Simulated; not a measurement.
Effect of O → Se on IrO2

Start from IrO2 in the rutile structure (space group P4_2/mnm, No. 136; a = 4.529 Å, c = 3.180 Å).

Now apply this change: full substitution O → Se; the structure is relaxed again.

The values are results of plane-wave PAW DFT at the PBE level (unnamed code 420 eV), scalar-relativistic without spin-orbit coupling, earlier PAW set, not measurements. Settings: 8×8×12 k-points, 0.05 eV Fermi–Dirac smearing, for the changed cell.

```
quantity                                     base             changed         shift
-----------------------------  ------------------  ------------------  ------------
volume per atom                          10.87 Å³            21.21 Å³     +10.34 Å³
density                               11.41 g/cm³          9.14 g/cm³  -2.279 g/cm³
lattice parameter a                       4.529 Å             5.685 Å      +1.156 Å
c/a ratio                                   0.702               0.693        -0.009
space group                    P4_2/mnm (No. 136)  P4_2/mnm (No. 136)             –
shortest interatomic distance             1.976 Å             2.479 Å      +0.503 Å
band gap                                     zero                zero             –
```

No phonon test of stability was made. As relaxed here, IrSe2 is a hypothetical phase, not in the database extracts checked. No Hubbard U is applied, and correlation can decide whether such a compound is a metal. All final runs are without spin polarisation. IrSe2 has a high density of states at the Fermi level and may be magnetic at this level.
